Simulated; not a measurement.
Consider this model of amorphous Ge12Sb12Te30Zn3.

```
CELL_PARAMETERS angstrom
     12.57517     0.25242     0.19232
      0.25242    12.00349    -0.30693
      0.19232    -0.30693    11.58336
ATOMIC_POSITIONS crystal
  Ge 0.35821 0.45857 0.68377
  Ge 0.56222 0.00990 0.21324
  Ge 0.82609 0.85743 0.09357
  Ge 0.32678 0.15869 0.32927
  Ge 0.74919 0.43189 0.73561
  Ge 0.23627 0.36718 0.37968
  Ge 0.19943 0.96282 0.12139
  Ge 0.59189 0.39052 0.45924
  Ge 0.44921 0.68872 0.87067
  Ge 0.42832 0.76774 0.54827
  Ge 0.21707 0.69952 0.22513
  Ge 0.43656 0.98348 0.56962
  Sb 0.07414 0.93326 0.63687
  Sb 0.93567 0.08966 0.94049
  Sb 0.90123 0.52921 0.41699
  Sb 0.88594 0.33991 0.24453
  Sb 0.64877 0.51223 0.09977
  Sb 0.71553 0.24316 0.59316
  Sb 0.23987 0.33318 0.07327
  Sb 0.54599 0.99337 0.77363
  Sb 0.51920 0.81346 0.04849
  Sb 0.01459 0.39431 0.82445
  Sb 0.55975 0.55158 0.71000
  Sb 0.17216 0.59471 0.68745
  Te 0.65558 0.31596 0.24126
  Te 0.12550 0.16991 0.21140
  Te 0.85735 0.58289 0.17365
  Te 0.69319 0.84102 0.28537
  Te 0.93083 0.12955 0.69846
  Te 0.80649 0.34714 0.93725
  Te 0.10739 0.38209 0.56985
  Te 0.39423 0.49979 0.44304
  Te 0.17988 0.21898 0.86770
  Te 0.23056 0.73110 0.46419
  Te 0.04784 0.85555 0.25612
  Te 0.71383 0.89620 0.62118
  Te 0.10406 0.50652 0.25630
  Te 0.41030 0.48409 0.92780
  Te 0.54339 0.12002 0.43260
  Te 0.12583 0.56583 0.93954
  Te 0.93438 0.81438 0.47646
  Te 0.25854 0.11287 0.56817
  Te 0.35358 0.00862 0.94589
  Te 0.35917 0.92690 0.27462
  Te 0.89973 0.16161 0.41782
  Te 0.72310 0.04755 0.00980
  Te 0.54841 0.23045 0.79099
  Te 0.43402 0.19191 0.08529
  Te 0.89179 0.58522 0.69546
  Te 0.30631 0.80645 0.75477
  Te 0.00628 0.85776 0.86539
  Te 0.47590 0.64517 0.21289
  Te 0.71583 0.70944 0.94675
  Te 0.67049 0.59484 0.48026
  Zn 0.79466 0.98177 0.41498
  Zn 0.82622 0.79421 0.77117
  Zn 0.34822 0.25630 0.71253
```

Level of theory: PBE-D3(BJ), scalar-relativistic without spin-orbit coupling, PAW (unnamed code default set, large-core Te) (plane waves to 420 eV). Neutral PBE cell, which sets pressure and energy at the geometry relaxed on one k-point: sampling: a 2×2×2 Γ-centred mesh; Fermi-Dirac width 0.05 eV; no spin polarisation.

Preparation: random packing, a CHGNet melt and quench, and a DFT relaxation. The hot cell started wider than the set density and was brought back towards it in steps. It is the lowest in DFT energy of 3 quenches. It is a model cell: composition and starting density were chosen by hand, and all elements were melted together. The geometry includes D3(BJ) dispersion. Its density started from a set value of 5.82 and ended at 6.05 g/cm³. The quench (nominally 76 K/ps over its main leg) was far faster than any real one, so the model tends to hold more defects than a real film. One small periodic cell is one sample of the glass; other quenches scatter about these values. Volume and shape were free in the relaxation.

Q: Give the pressure and the spacing of the highest filled and lowest empty levels.

A: 
```json
{
 "Pressure on a 2×2×2 Γ-centred mesh": "0.13 GPa",
 "Largest force and stress component on that mesh (the relaxation ran on one k-point at (1/4, 1/4, 1/4))": "0.44 eV/Å and 0.2 GPa",
 "Gap on a 2×2×2 Γ-centred mesh (PBE)": "within the smearing (under twice its width)"
}
```

Q: At PBE and the zone centre, how localised are the states just below and above the Fermi level (participation number: the atoms over which a state spreads)?

A: The highest filled state is spread over 31.9 atoms' worth, largest on Ge2, with weights by element (charge in smoothed Voronoi cells) Te 0.67, Sb 0.17, Ge 0.14. The lowest empty state is spread over 34.2 atoms' worth, largest on Ge1, with weights by element (charge in smoothed Voronoi cells) Te 0.50, Sb 0.24, Ge 0.23.

At the zone centre alone these two states lie 0.44 eV apart. On the 2×2×2 mesh the spacing shrinks to within the smearing, and the levels at the Fermi energy are partly filled. The spacing on the mesh is small (0.07 eV) but not closed. So small a spacing in one fast-quenched cell at PBE doesn't show the material to be a metal.

Neighbours within Ge-Ge 2.85 Å, Ge-Sb 3.18 Å, Ge-Te 3.18 Å, Ge-Zn 2.90 Å, Sb-Sb 3.34 Å, Sb-Te 3.40 Å, Sb-Zn 3.13 Å, Te-Te 3.31 Å, Te-Zn 3.12 Å, Zn-Zn 2.93 Å count as bonded.
